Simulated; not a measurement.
The reference is ZrSnTe (space group P4/nmm, No. 129; a = 4.044 Å, c = 8.678 Å; a cell from a computed database, its experimental status unchecked).

Method: Kohn–Sham DFT with the PBEsol functional, run with PAW and 420 eV plane waves, no spin-orbit coupling.

One change was made to it. Results:

The shortest interatomic distance falls by 0.637 Å (2.860 Å → 2.223 Å); the density falls by 1.50 g/cm³ to 6.40 g/cm³; the c/a ratio increases by 0.695 to 2.841.

Which change produced these results?
A) Sn → Hg
B) Sn → C
C) Sn → Ge

B, Sn → C. For comparison, the shortest interatomic distance in the other runs: Sn → Ge gives 2.717 Å; Sn → Hg gives 2.830 Å.

No phonon test of stability was made. As relaxed here, ZrTeC and ZrHgTe are hypothetical phases, not in the database extracts checked. All final runs are without spin polarisation. ZrTeC changed shape or symmetry markedly on relaxing and may have left the parent's structure type. ZrHgTe has a high density of states at the Fermi level and may be magnetic at this level.
